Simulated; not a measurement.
A computed series for Cu: response to strain

The reference is Cu in the fcc (Cu type) structure (space group Fm-3m, No. 225; a = 3.564 Å; relaxed with 0.1 eV smearing). Axes: x, y, z lie along the cube axes.

Strains are applied to the cell and any free atomic positions relax; under biaxial strain the out-of-plane vector relaxes too.

Computed with PBEsol, without spin-orbit coupling.

Candidates:
(a) biaxial strain +2.08 %, plane normal [111], relaxed out of plane
(b) biaxial strain +0.42 %, plane normal [111], relaxed out of plane
(c) biaxial strain −0.42 %, plane normal [111], relaxed out of plane
(d) biaxial strain +0.83 %, plane normal [111], relaxed out of plane

Order them by out-of-plane strain, highest first.

(c) biaxial strain −0.42 %, plane normal [111], relaxed out of plane (+0.30 %), (b) biaxial strain +0.42 %, plane normal [111], relaxed out of plane (-0.30 %), (d) biaxial strain +0.83 %, plane normal [111], relaxed out of plane (-0.60 %), (a) biaxial strain +2.08 %, plane normal [111], relaxed out of plane (-1.50 %)

Stability against distortions was not tested. The final runs are not spin-polarised.
